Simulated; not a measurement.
Consider TiS$_{2}$ in the CdI2 type structure (space group P-3m1, No. 164; layered, stacked along the Cartesian z axis).

TiS$_{2}$ is taken in the trigonal space group P-3m1 (No. 164), the CdI2 type structure, Pearson symbol hP3. Conventional cell: a = 3.410 Å, b = 3.410 Å, c = 5.741 Å, α = 90.00°, β = 90.00°, γ = 120.00°. Ti on 1a has 6 S at 2.419 Å (octahedral). S on 2d sees 3 Ti at 2.419 Å (trigonal pyramidal). (Neighbours: up to the widest gap in distance over summed covalent radii, below 1.35, at either atom; cation-cation and far metal-metal contacts left out.)

Levels (PAW): r2SCAN+rVV10 (500 eV, no SOC); HSE06 (420 eV, spin-orbit coupling left out).

Its gap is 0.13 eV with r2SCAN+rVV10 and 0.61 eV with HSE06.

Perturbation: Zr takes the place of Ti on all its sites; the structure is relaxed again.

With r2SCAN+rVV10 the gap becomes 1.17 eV.

If the HSE06 correction stayed the same, what would the HSE06 gap be, and what does the HSE06 run give?

A rigid correction of +0.48 eV gives 1.65 eV. The HSE06 run gives 1.67 eV, so the two effects roughly add.

Single points use the geometry relaxed with r2SCAN+rVV10. HSE06 was sampled on its mesh, a few special points and the semilocal edge points, so its gap is an upper bound. No phonon test of stability was made. The final runs are not spin-polarised. A zero or small gap of TiS2 can be the functional's error rather than a property of the material.
